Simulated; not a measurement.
We consider antifluorite Li2Te, described by PBE (plane waves, PAW).

Run with plane-wave cutoff 520 eV, 10×10×10 k mesh, Fermi–Dirac smearing 0.01 eV, scalar-relativistic PAW data made under PBE.

Results at a series of volumes:

```csv
V (Å³/atom),E − E_lowest (meV/atom)
21.661,7.45
22.122,3.20
22.583,0.77
23.044,0.00
23.505,0.72
23.966,2.80
24.426,6.11
```

### Question
What bulk modulus B0 and pressure derivative B′ does a third-order Birch–Murnaghan fit give?

### Answer
V0 = 23.044 Å³/atom, B0 = 26.0 GPa, B′ = 3.9 (fit to the energies at full precision).

Measured, for comparison: equilibrium volume per atom 23.06 Å³/atom (temperature not stated, no zero-point or thermal correction; as tabulated in Syrotyuk et al. (2015), arXiv:1510.06546). Computed (rounded) less measured: equilibrium volume per atom -0.1 %.

Spin–orbit coupling is not included.
